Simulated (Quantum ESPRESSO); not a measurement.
# A self-consistent single point of Al₁₀Si₂O₁₉ (Pm, 31 atoms in the cell) with Quantum ESPRESSO

Level of theory: LDA (PZ), GBRV 1.5 ultrasoft (LDA) pseudopotentials (plane waves; Quantum ESPRESSO 7.5).

The input file:

```fortran
&CONTROL
 calculation = 'scf'
 prefix = 'al10si2o19'
 outdir = './work'
 pseudo_dir = './'
 tprnfor = .true.
 tstress = .true.
/
&SYSTEM
 ibrav = 0
 nat = 31
 ntyp = 3
 ecutwfc = 40
 ecutrho = 200
 occupations = 'smearing'
 smearing = 'gaussian'
 degauss = 0.00147
/
&ELECTRONS
 conv_thr = 1.0d-9
/
ATOMIC_SPECIES
Al    26.9815  al_lda_v1.uspp.F.UPF
Si    28.0850  si_lda_v1.uspp.F.UPF
O     15.9990  o_lda_v1.2.uspp.F.UPF
CELL_PARAMETERS {angstrom}
   7.55596000     0.00000000     0.00000000
   0.00000000     2.93896000     0.00000000
  -0.19524900     0.00000000    15.97369700
ATOMIC_POSITIONS {crystal}
Al    0.96366000    0.00000000    0.99535000
Al    0.23962000    0.50000000    0.11404000
Al    0.34152000    0.50000000    0.41508000
Al    0.64403000    0.50000000    0.09536000
Al    0.83172000    0.50000000    0.83060000
Al    0.64440000    0.50000000    0.57769000
Al    0.73534000    0.50000000    0.39653000
Al    0.48842000    0.00000000    0.25598000
Al    0.00914000    0.00000000    0.51012000
Al    0.49421000    0.00000000    0.74177000
Si    0.33370000    0.50000000    0.93693000
Si    0.12959000    0.50000000    0.68146000
O     0.86075000    0.00000000    0.41364000
O     0.85102000    0.00000000    0.89025000
O     0.97890000    0.50000000    0.74875000
O     0.35878000    0.50000000    0.20586000
O     0.32835000    0.50000000    0.72536000
O     0.42868000    0.50000000    0.03147000
O     0.62025000    0.50000000    0.30153000
O     0.55306000    0.50000000    0.47367000
O     0.61769000    0.50000000    0.78429000
O     0.15582000    0.50000000    0.48163000
O     0.83283000    0.50000000    0.03237000
O     0.12201000    0.50000000    0.95184000
O     0.87343000    0.50000000    0.55724000
O     0.12158000    0.00000000    0.09138000
O     0.12954000    0.00000000    0.62794000
O     0.34199000    0.00000000    0.35479000
O     0.63159000    0.00000000    0.15254000
O     0.38464000    0.00000000    0.89030000
O     0.58014000    0.00000000    0.63307000
K_POINTS {automatic}
3 8 1  1 1 1
```

The program printed (abridged):

```
     Message from routine setup:
     using ibrav=0 with symmetry is DISCOURAGED, use correct ibrav instead
     G-vector sticks info
     --------------------
     sticks:   dense  smooth     PW     G-vecs:    dense   smooth      PW
     Sum        1273    1015    295               114497    81811   13089

     bravais-lattice index     =            0
     lattice parameter (alat)  =      14.2787  a.u.
     unit-cell volume          =    2393.7863 (a.u.)^3
     number of atoms/cell      =           31
     number of atomic types    =            3
     number of electrons       =       152.00
     number of Kohn-Sham states=           91
     kinetic-energy cutoff     =      40.0000  Ry
     charge density cutoff     =     200.0000  Ry
     scf convergence threshold =      1.0E-09
     mixing beta               =       0.7000
     number of iterations used =            8  plain     mixing
     Exchange-correlation= SLA  PZ   NOGX NOGC
                           (   1   1   0   0   0   0   0)

     crystal axes: (cart. coord. in units of alat)
               a(1) = (   1.000000   0.000000   0.000000 )
               a(2) = (   0.000000   0.388959   0.000000 )
               a(3) = (  -0.025840   0.000000   2.114053 )

     reciprocal axes: (cart. coord. in units 2 pi/alat)
               b(1) = (  1.000000 -0.000000  0.012223 )
               b(2) = (  0.000000  2.570964 -0.000000 )
               b(3) = (  0.000000  0.000000  0.473025 )

     ./al_lda_v1.uspp.F.UPF
     Pseudo is Ultrasoft + core correction, Zval =  3.0
     Using radial grid of  893 points,  3 beta functions with:
     Q(r) pseudized with  8 coefficients,  rinner =    0.900   0.900   0.900
                                                       0.900   0.900

     ./si_lda_v1.uspp.F.UPF
     Pseudo is Ultrasoft + core correction, Zval =  4.0
     Using radial grid of  899 points,  6 beta functions with:
   [... lines left out ...]
        29        O      tau(  29) = (   0.6276483   0.0000000   0.3224776  )
        30        O      tau(  30) = (   0.3616343   0.0000000   1.8821410  )
        31        O      tau(  31) = (   0.5637812   0.0000000   1.3383433  )

     number of k points=     8  Gaussian smearing, width (Ry)=  0.0015
                       cart. coord. in units 2pi/alat
        k(    1) = (   0.1666667   0.1606852  -0.2344754), wk =   0.3333333
        k(    2) = (   0.1666667   0.4820557  -0.2344754), wk =   0.3333333
        k(    3) = (   0.1666667   0.8034262  -0.2344754), wk =   0.3333333
        k(    4) = (   0.1666667   1.1247967  -0.2344754), wk =   0.3333333
        k(    5) = (  -0.5000000   0.1606852  -0.2426241), wk =   0.1666667
        k(    6) = (  -0.5000000   0.4820557  -0.2426241), wk =   0.1666667
        k(    7) = (  -0.5000000   0.8034262  -0.2426241), wk =   0.1666667
        k(    8) = (  -0.5000000   1.1247967  -0.2426241), wk =   0.1666667

     Dense  grid:   114497 G-vectors     FFT dimensions: (  72,  25, 135)

     Smooth grid:    81811 G-vectors     FFT dimensions: (  60,  24, 125)

     Initial potential from superposition of free atoms

     starting charge     151.9768, renormalised to     152.0000
     Self-consistent Calculation

     iteration #  1     ecut=    40.00 Ry     beta= 0.70
     Davidson diagonalization with overlap
     ethr =  1.00E-02,  avg # of iterations =  2.6

     total energy              =    -699.77411740 Ry
     estimated scf accuracy    <       7.84563353 Ry

     iteration #  2     ecut=    40.00 Ry     beta= 0.70
     Davidson diagonalization with overlap
     ethr =  5.16E-03,  avg # of iterations =  2.8

     total energy              =    -702.11466856 Ry
     estimated scf accuracy    <       6.41182912 Ry

     iteration #  3     ecut=    40.00 Ry     beta= 0.70
     Davidson diagonalization with overlap
     ethr =  4.22E-03,  avg # of iterations =  2.0

     total energy              =    -703.16728933 Ry
     estimated scf accuracy    <       0.10492384 Ry

   [... 8 blocks of this kind left out ...]

     iteration # 12     ecut=    40.00 Ry     beta= 0.70
     Davidson diagonalization with overlap
     ethr =  9.47E-12,  avg # of iterations =  2.0

     total energy              =    -703.21218901 Ry
     estimated scf accuracy    <          4.4E-09 Ry

     iteration # 13     ecut=    40.00 Ry     beta= 0.70
     Davidson diagonalization with overlap
     ethr =  2.93E-12,  avg # of iterations =  2.0
     End of self-consistent calculation

          k = 0.1667 0.1607-0.2345 ( 10266 PWs)   bands (ev):

   -15.9922 -15.7010 -14.5274 -14.2348 -14.1486 -13.8144 -13.5312 -13.4507
   -13.3172 -13.2277 -13.0324 -12.9924 -12.7666 -12.6196 -12.4749 -12.3693
   -12.0572 -11.8650 -11.7117  -3.5251  -3.3158  -2.6528  -2.2637  -1.9326
    -1.8331  -1.5801  -1.4822  -1.3685  -1.0922  -0.8551  -0.6424  -0.5657
    -0.3586  -0.0925  -0.0166   0.2535   0.3524   0.5252   0.6795   0.7987
     0.8278   0.9286   1.1077   1.1438   1.2548   1.3650   1.4177   1.4664
     1.5628   1.6814   1.8386   1.8922   1.9369   1.9950   2.0761   2.1307
     2.2435   2.2850   2.3591   2.4443   2.5363   2.6719   2.7595   2.7955
     2.9213   3.0331   3.0618   3.1774   3.2182   3.2875   3.3947   3.4692
     3.5552   3.6997   3.8764   4.2190   8.1981   8.9634   9.4910   9.8852
    10.3628  10.7699  11.0812  11.3806  11.5347  11.6196  11.9111  12.0185
    12.1608  12.3270  12.4248

          k = 0.1667 0.4821-0.2345 ( 10255 PWs)   bands (ev):

   -15.7506 -15.4606 -14.4207 -14.0810 -14.0165 -13.6240 -13.3909 -13.3086
   -13.2124 -13.1141 -12.9419 -12.8552 -12.6678 -12.5412 -12.3910 -12.3163
   -11.9972 -11.7855 -11.6420  -3.6863  -3.4545  -2.5741  -2.4665  -2.3786
    -2.0713  -1.5257  -1.3958  -1.2654  -1.0644  -0.8960  -0.7746  -0.6017
    -0.4069  -0.2500  -0.0944   0.0722   0.1653   0.2477   0.2817   0.3693
     0.4666   0.5683   0.6833   0.7905   0.8766   0.9743   1.0985   1.2299
     1.2730   1.3662   1.4856   1.5971   1.6697   1.7590   1.8587   1.9447
     1.9946   2.1206   2.2138   2.2366   2.3876   2.4646   2.5833   2.6032
     2.7036   2.8365   2.9384   3.0068   3.1005   3.2066   3.2422   3.4355
     3.5168   3.7500   3.8601   4.2035   9.2309   9.8788  10.4474  10.9003
    11.0415  11.1880  11.4577  11.8031  11.9754  12.0891  12.2435  12.4405
    12.5741  12.6648  12.8868

   [... 6 blocks of this kind left out ...]

     the Fermi energy is     6.0842 ev

!    total energy              =    -703.21218901 Ry
     estimated scf accuracy    <          3.6E-10 Ry
     smearing contrib. (-TS)   =      -0.00000000 Ry
   [... lines left out ...]

     convergence has been achieved in  13 iterations

     Forces acting on atoms (cartesian axes, Ry/au):

     atom    1 type  1   force =    -0.00009494    0.00000000   -0.00206585
     atom    2 type  1   force =     0.00044951    0.00000000   -0.00351411
     atom    3 type  1   force =    -0.00066998    0.00000000    0.00324238
     atom    4 type  1   force =    -0.00020526    0.00000000   -0.00124831
     atom    5 type  1   force =    -0.00085478    0.00000000   -0.00208977
     atom    6 type  1   force =     0.00133328    0.00000000   -0.00331886
   [... 20 lines left out ...]
     atom   27 type  3   force =    -0.00308419    0.00000000    0.00833891
     atom   28 type  3   force =     0.00952342    0.00000000    0.00301521
     atom   29 type  3   force =    -0.00591495    0.00000000   -0.00209790
     atom   30 type  3   force =    -0.00472482    0.00000000    0.01510251
     atom   31 type  3   force =     0.00002730    0.00000000    0.00019288

     Total force =     0.037781     Total SCF correction =     0.000045

          total   stress  (Ry/bohr**3)                   (kbar)     P=      -73.12
  -0.00047056   0.00000000   0.00000740          -69.22        0.00        1.09
   0.00000000  -0.00056254   0.00000000            0.00      -82.75        0.00
   0.00000740   0.00000000  -0.00045809            1.09        0.00      -67.39

   JOB DONE.
```

The run converged in 13 iterations.

The starting cell comes from a database of computed structures (which also holds hypothetical and non-ambient phases and stackings), without a prior relaxation at this level. With a pressure of about -7 GPa the cell is away from its equilibrium volume at this level.

Cost on one core of a shared machine: roughly 2 min.
